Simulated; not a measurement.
Start of a relaxation of fcc Pd (0 0 1) on cubic KTaO3 (0 0 1) (film strained to the substrate, started from cuts of the bulks and a machine-learned relaxation; slabs K3Ta4O11 and Pd12, which can lie off the formulas), prepared with a machine-learned potential:

```yaml
crystal:
  lattice:
    - [4.02459, 0.00000, 0.01456]
    - [0.00000, 4.02459, -0.01194]
    - [1.77590, -0.75226, 27.39899]
  atoms:
    - { symbol: K, position: [0.95301, 0.03646, 0.12606] }
    - { symbol: Ta, position: [0.49591, 0.51602, 0.05585] }
    - { symbol: O, position: [0.97137, 0.54403, 0.05176] }
    - { symbol: O, position: [0.47186, 0.04291, 0.05163] }
    - { symbol: O, position: [0.44467, 0.54607, 0.12520] }
    - { symbol: K, position: [0.87977, 0.06695, 0.27475] }
    - { symbol: Ta, position: [0.41481, 0.55153, 0.20215] }
    - { symbol: O, position: [0.91308, 0.55393, 0.19875] }
    - { symbol: O, position: [0.41353, 0.05500, 0.19876] }
    - { symbol: O, position: [0.37908, 0.56938, 0.27287] }
    - { symbol: K, position: [0.81633, 0.09560, 0.42287] }
    - { symbol: Ta, position: [0.34532, 0.58332, 0.34901] }
    - { symbol: O, position: [0.84444, 0.58375, 0.34694] }
    - { symbol: O, position: [0.34477, 0.08479, 0.34691] }
    - { symbol: O, position: [0.30799, 0.60452, 0.42049] }
    - { symbol: Ta, position: [0.29954, 0.59664, 0.49444] }
    - { symbol: O, position: [0.77047, 0.62777, 0.49240] }
    - { symbol: O, position: [0.26881, 0.12587, 0.49249] }
    - { symbol: Pd, position: [0.65565, 0.73616, 0.66349] }
    - { symbol: Pd, position: [0.15522, 0.23568, 0.66345] }
    - { symbol: Pd, position: [0.19315, 0.71111, 0.59085] }
    - { symbol: Pd, position: [0.68746, 0.21870, 0.59618] }
    - { symbol: Pd, position: [0.58909, 0.76676, 0.80307] }
    - { symbol: Pd, position: [0.08890, 0.26706, 0.80311] }
    - { symbol: Pd, position: [0.12207, 0.75271, 0.73339] }
    - { symbol: Pd, position: [0.62193, 0.25269, 0.73325] }
    - { symbol: Pd, position: [0.52401, 0.78540, 0.94241] }
    - { symbol: Pd, position: [0.02388, 0.28891, 0.94130] }
    - { symbol: Pd, position: [0.05632, 0.77898, 0.87276] }
    - { symbol: Pd, position: [0.55623, 0.27783, 0.87267] }
```

Calculation: PBE (plane waves to 420 eV, PAW). No spin–orbit coupling; the runs are not spin-polarised. Its k-point mesh 8×8×1, Fermi–Dirac width 0.05 eV.

Held fixed: cell quantities a, b, gamma; free forces relaxed under 0.04 eV/Å.

Problem. What does it relax into, and how much energy is released?

Solution. The energy falls by 0.961 eV, and the end has space group P1.

```yaml
crystal:
  lattice:
    - [4.02454, -0.00003, 0.02558]
    - [-0.00022, 4.02449, 0.03126]
    - [1.85584, -0.46230, 26.04162]
  atoms:
    - { symbol: K, position: [0.94851, 0.94106, 0.11727] }
    - { symbol: Ta, position: [0.48648, 0.44117, 0.03985] }
    - { symbol: O, position: [0.98629, 0.43310, 0.04278] }
    - { symbol: O, position: [0.48630, 0.93264, 0.04272] }
    - { symbol: O, position: [0.44904, 0.43775, 0.11668] }
    - { symbol: K, position: [0.87176, 0.94797, 0.27122] }
    - { symbol: Ta, position: [0.41066, 0.44539, 0.19404] }
    - { symbol: O, position: [0.90989, 0.44344, 0.19402] }
    - { symbol: O, position: [0.40990, 0.94325, 0.19401] }
    - { symbol: O, position: [0.37116, 0.44879, 0.27125] }
    - { symbol: K, position: [0.79412, 0.95437, 0.42529] }
    - { symbol: Ta, position: [0.33363, 0.44908, 0.34852] }
    - { symbol: O, position: [0.83209, 0.45449, 0.34849] }
    - { symbol: O, position: [0.33216, 0.95478, 0.34848] }
    - { symbol: O, position: [0.29351, 0.45980, 0.42584] }
    - { symbol: Ta, position: [0.25475, 0.45229, 0.50271] }
    - { symbol: O, position: [0.75632, 0.46315, 0.49989] }
    - { symbol: O, position: [0.25626, 0.96413, 0.49992] }
    - { symbol: Pd, position: [0.67426, 0.93267, 0.66135] }
    - { symbol: Pd, position: [0.17430, 0.43279, 0.66136] }
    - { symbol: Pd, position: [0.21210, 0.91794, 0.58592] }
    - { symbol: Pd, position: [0.71227, 0.42127, 0.58546] }
    - { symbol: Pd, position: [0.60055, 0.94340, 0.80801] }
    - { symbol: Pd, position: [0.10061, 0.44377, 0.80805] }
    - { symbol: Pd, position: [0.13744, 0.93926, 0.73470] }
    - { symbol: Pd, position: [0.63748, 0.43872, 0.73466] }
    - { symbol: Pd, position: [0.52503, 0.96173, 0.95690] }
    - { symbol: Pd, position: [0.02457, 0.45935, 0.95717] }
    - { symbol: Pd, position: [0.06360, 0.94952, 0.88136] }
    - { symbol: Pd, position: [0.56360, 0.44947, 0.88137] }
```
